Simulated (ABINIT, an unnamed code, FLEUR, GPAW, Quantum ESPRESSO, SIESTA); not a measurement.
## Code comparison for PbO2 (P4_2/mnm, 6 atoms in the cell)

Self-consistent single point.

```xyz
6
Lattice="4.9600 0.0000 0.0000 0.0000 4.9600 0.0000 0.0000 0.0000 3.3900" Properties=species:S:1:pos:R:3 pbc="T T T"
Pb     0.0000     0.0000     0.0000
Pb     2.4800     2.4800     1.6950
O      1.5227     1.5227     0.0000
O      4.0027     0.9573     1.6950
O      0.9573     4.0027     1.6950
O      3.4373     3.4373     0.0000
```

Shared settings, as the unnamed code writes them: kpoints.mp_grid.grid = 3 3 5; scf.occupations.method = gaussian; scf.occupations.width = 0.1 eV. Potentials and cutoffs stand in the table.

```
code                                                                                                                                model  pressure (GPa)  largest force (eV/Å)  gap on the mesh (eV)           cutoff
----------------  -----------------------------------------------------------------------------------------------------------------------  --------------  --------------------  --------------------  ---------------
GPAW                                                                                         PBE, GPAW PAW datasets PBE (gpaw-data 1.0.1)               –                 0.040                     –           950 eV
Quantum ESPRESSO                                                                           PBE, GBRV 1.5 ultrasoft (PBE) pseudopotentials            8.40                 0.055                 0.256            40 Ry
FLEUR                                                                        PBE, all-electron FLAPW (FLEUR), scalar-relativistic valence               –                     –                 0.265  Kmax 4.5 1/bohr
SIESTA            GGA PBE, numerical atomic orbitals TZP, PseudoDojo PBE standard norm-conserving potentials (rewritten from UPF to PSML)           11.46                 0.025                 0.242      grid 400 Ry
ABINIT                                                           PBE, norm-conserving pseudopotentials (PseudoDojo nc-sr-05 PBE standard)            8.42                 0.050                 0.255            42 Ha
unnamed                                                                                                            PBE, default PAW files            8.33                 0.058                     –          default
```

A dash marks a value that a program does not give, or that is left out as unsure.

No gap is tabulated for GPAW and the unnamed code: it is not read from that output, or partly filled or unconverged empty levels leave it unsure.

Gaps are read on the mesh. Another mesh or the band path gives a smaller gap, so these values are not converged in the mesh.

On the unnamed code's run: spin-orbit coupling is off.

The spread over the programs that give each value: pressure within 3.13 GPa; largest force within 0.033 eV/Å; gap on the mesh within 0.023 eV.

SIESTA uses small atom-centred bases, whose incompleteness enters pressures, forces and empty levels differently from a plane-wave cutoff. FLEUR treats all electrons, but the usual bases taken here (sphere radii, linearisation, local orbitals, empty states) were not tested for convergence, so the values are no reference for the others. The unnamed code's pressure is given at a fixed set of plane waves, as the other plane-wave codes print theirs; with its correction for the finite basis it is 8.91 GPa (the shift of 0.58 GPa shows how far the cutoff is from converged). The pressure of GPAW is left out: its cutoff lies under the one at which its stress was checked. In the pressure, SIESTA (by 3.07) lies more than 1 GPa from the median of the plane-wave programs.

On the base mesh (5 5 7) the same programs gave: the unnamed code pressure 8.07 GPa; Quantum ESPRESSO pressure 8.14 GPa; ABINIT pressure 8.17 GPa; SIESTA pressure 11.27 GPa, gap on the mesh 0.125 eV. The largest forces in the table are not converged in the mesh either: on the base mesh Quantum ESPRESSO gives 0.029 eV/Å and GPAW 0.014 eV/Å.

The starting cell has typed, rounded lattice constants, without a prior relaxation at this level.

Left out of this page: CP2K (on another mesh); Elk (not drawn, or without a comparable value).

Keys are those of the unnamed code.
